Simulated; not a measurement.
We consider spinel LiMn2O4, described by rVV10 (PAW).

Numerical settings: plane-wave cutoff 520 eV, 12×12×12 k mesh, Fermi–Dirac smearing 0.05 eV, spin-polarised with parallel moments, scalar-relativistic PAW data made under PBE. The run settled at 10 μB per cell of four Mn, which matches low-spin Mn³⁺ beside Mn⁴⁺; the real compound has high-spin Mn³⁺, so the volumes and pressures here belong to the low-spin state.

Pressure at four volumes; x = ln(V/9.700 Å³). One pressure is withheld.

```csv
V (Å³/atom),x,P (GPa)
9.312,-0.0408,6.46
9.700,0.0000,0.00
9.894,0.0198,-2.76
10.088,0.0392,?
```

Problem. Pass a parabola P(x) through the three rows shown, estimate the bulk modulus and its pressure derivative near zero pressure, and predict the withheld pressure.

Solution. Slopes between the rows: (0.00 − (6.46))/(0.0000 − (-0.0408)) = -158.33 and (-2.76 − (0.00))/(0.0198 − (0.0000)) = -139.39 GPa. Their difference over the span 0.0606 is c = 18.94/0.0606 = 312.5 GPa, so P(x) = 6.46 + (-158.33)(x − (-0.0408)) + 312.5 (x − (-0.0408))(x − (0.0000)). At the middle row B = −dP/dx = −[-158.33 + 312.5 × 0.0408] = 145.6 GPa, and B′ = dB/dP = 2c/B = 4.3. At x = 0.0392 the parabola gives -5.23 GPa; the run gives -5.24 GPa. The Birch–Murnaghan fit to the energies at all volumes has B0 = 145 GPa and B′ = 4.2.

Note: the magnetic order was assumed, not searched for or taken from measurement; the formula asks for a mixed valence, which symmetry can spread over equal sites; charge order can open a gap; the relaxation could not lower the start's symmetry, so the cell can be a saddle point above a distorted one; functionals without U or exact exchange can leave correlated insulators metallic, so the missing gap need not be real.
